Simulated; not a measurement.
A working input for the (100) slab of Cr2FeSe3S (cut from a parent of space group no. 8; 14 atoms in the cell) (DFT, PBEsol, plane waves, PAW files made with PBE):

Input:
```yaml
# Cr2FeSSe3
crystal:
  lattice:
    - [3.545330, 0.000000, 0.000000]
    - [0.000000, 6.236850, 0.000000]
    - [0.000000, 0.000000, 23.476300]
  atoms:
    - { symbol: Cr, position_ang: [0.000000, 3.278325, 9.397399], spin: 3.0 }
    - { symbol: Cr, position_ang: [1.772665, 0.313208, 9.597511], spin: 3.0 }
    - { symbol: Cr, position_ang: [1.772665, 0.371230, 14.858502], spin: 3.0 }
    - { symbol: Cr, position_ang: [0.000000, 3.642969, 15.058591], spin: 3.0 }
    - { symbol: Fe, position_ang: [1.772665, 0.013178, 6.999999], spin: 4.0 }
    - { symbol: Fe, position_ang: [0.000000, 3.342933, 12.461103], spin: 4.0 }
    - { symbol: Se, position_ang: [1.772665, 4.342195, 10.923405] }
    - { symbol: Se, position_ang: [0.000000, 1.343455, 11.015197] }
    - { symbol: Se, position_ang: [1.772665, 2.227279, 8.027110] }
    - { symbol: Se, position_ang: [0.000000, 1.435099, 16.384391] }
    - { symbol: Se, position_ang: [1.772665, 4.673209, 16.476301] }
    - { symbol: Se, position_ang: [0.000000, 5.557033, 13.488191] }
    - { symbol: S, position_ang: [0.000000, 5.444190, 8.193393] }
    - { symbol: S, position_ang: [1.772665, 2.537094, 13.654403] }
basis:
  ecutwfc: 420.0
kpoints:
  mp_grid:
    grid: [5, 3, 1]
hamiltonian:
  xc: pbesol
  pseudopotentials:
    paw: { folder: ./paw }
    kind: paw
magnetization:
  spin_polarized: true
scf:
  occupations:
    method: fermi_dirac
    width: 0.05
output:
  forces: true
  eigenvalues: true
  stress: true
```

The run converged in 39 iterations: free energy E − TS (on the zero of these files) -56613.3794 eV; Fermi level (on the code's own zero) 3.16 eV; pressure averaged over the cell with its vacuum -2.86 GPa; largest force (vector length) 1.398 eV/Å; size of the cell's spin moment 8.00 μB. Each of these slips is then made, one at a time:

(1)
```diff
-# Cr2FeSSe3
+# Cr4Fe2Se7S2
+    - { symbol: Se, position_ang: [1.772665, 4.342195, 10.923405] }
```

(2)
```diff
+  convergence:
+    dr2_threshold: 1.0e+00 eV
```

### Question
Predict the outcome of each change.

### Answer

(1) One atom entered twice. The program stopped before any SCF iteration.
```
Error: atoms 6 (Se) and 14 (Se) coincide: fractional positions [0.5, 0.696216038545099, 0.4652949996379328] and [0.5, 0.696216038545099, 0.4652949996379328] are 0.00e0 Å apart, within the symmetry tolerance 1e-5 (fractional) on every axis — remove the duplicate or separate the sites (indices count the expanded atom list at the failing check: the ty [...]
```

(2) A convergence threshold that is too loose. The run converged, with 29 iterations in all over 2 SCF loops, and against the sound input the free energy stays essentially unchanged (within 1 meV/atom), the largest force hardly changes (1.398 to 1.395 eV/Å) and the size of the net moment stays at 0.57 μB/atom.

The starting cell comes from a database of computed structures (which also holds hypothetical and non-ambient phases and stackings), without a prior relaxation at this level. The slab is cut from that crystal, and its faces are unrelaxed. The magnetic order is the one reached from the typed start; others were not searched systematically. The base run did not keep the typed ferromagnetic order: one Fe turned against the Cr moments (-2.6 μB) and the other Fe lost its moment almost wholly (0.02 μB), so this may not be the ground state. The two faces of this cut differ, and no dipole correction was used. In the base run, forces exceed 1 eV/Å. Without a gap this mesh is coarse (it stands for a supercell whose shortest in-plane vector is 18 Å).

Left out of this page: 3 runs of the series with a known weakness of the program; 1 run of the series stopped by limits of time or memory.
